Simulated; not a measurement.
Data:

```
CELL_PARAMETERS angstrom
      3.60017     0.00000     0.00000
      0.00000     3.60017     0.00000
      0.00000     0.00000     5.22516
ATOMIC_POSITIONS crystal
  Zr 0.00000 0.00000 0.00000
  Zr 0.50000 0.50000 0.50000
  O  0.00000 0.50000 0.30177
  O  0.00000 0.50000 0.80177
  O  0.50000 0.00000 0.19823
  O  0.50000 0.00000 0.69823
```

Space group of this cell: P4_2/nmc. The cell is taken as given.

The numbers are results of r2SCAN (plane waves, PAW), not measurements.

The current runs along the normal of the first two printed vectors; no spin-orbit coupling. Scaled by the factor s: both lengths across the current (ions clamped). Meshes 8×8×6 and 8×8 across the current in all rows.

```tsv
s	mean pressure (GPa)	slowest mid-gap decay constant κ (1/Å)
0.98	11.3	0.405
1.00	-0.1	0.386
1.02	-9.5	?
```

Q: Take the slope of the slowest mid-gap decay constant κ against ln s from the two given rows, extrapolate to s = 1.02, and say what the run there gives.

A: Slope = (0.405 − 0.386) / ln 0.98 = -0.940 1/Å. The line gives 0.386 + (-0.940) × ln 1.02 = 0.367 1/Å. The run gives 0.369 1/Å, 0.002 1/Å over the line, 9 % of the predicted step.
